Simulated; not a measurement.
# A computed series for BeSe: response to strain

Take BeSe in the zinc blende structure (space group F-43m, No. 216; a = 5.178 Å) as the base. Axes: x, y, z lie along the cube axes.

Strains are applied to the cell and any free atomic positions relax; under biaxial strain the out-of-plane vector relaxes too.

Calculations: plane-wave PAW DFT at the PBE level (unnamed code 420 eV), scalar-relativistic without spin-orbit coupling.

Candidates:
(a) biaxial strain −1.00 %, plane normal [001], relaxed out of plane
(b) biaxial strain −0.50 %, plane normal [001], relaxed out of plane
(c) biaxial strain +3.00 %, plane normal [001], relaxed out of plane
(d) biaxial strain +0.50 %, plane normal [001], relaxed out of plane

Task: Order them by out-of-plane strain, lowest first.

Result: (c) biaxial strain +3.00 %, plane normal [001], relaxed out of plane (-2.36 %), (d) biaxial strain +0.50 %, plane normal [001], relaxed out of plane (-0.38 %), (b) biaxial strain −0.50 %, plane normal [001], relaxed out of plane (+0.39 %), (a) biaxial strain −1.00 %, plane normal [001], relaxed out of plane (+0.77 %)

Stability against distortions was not tested.
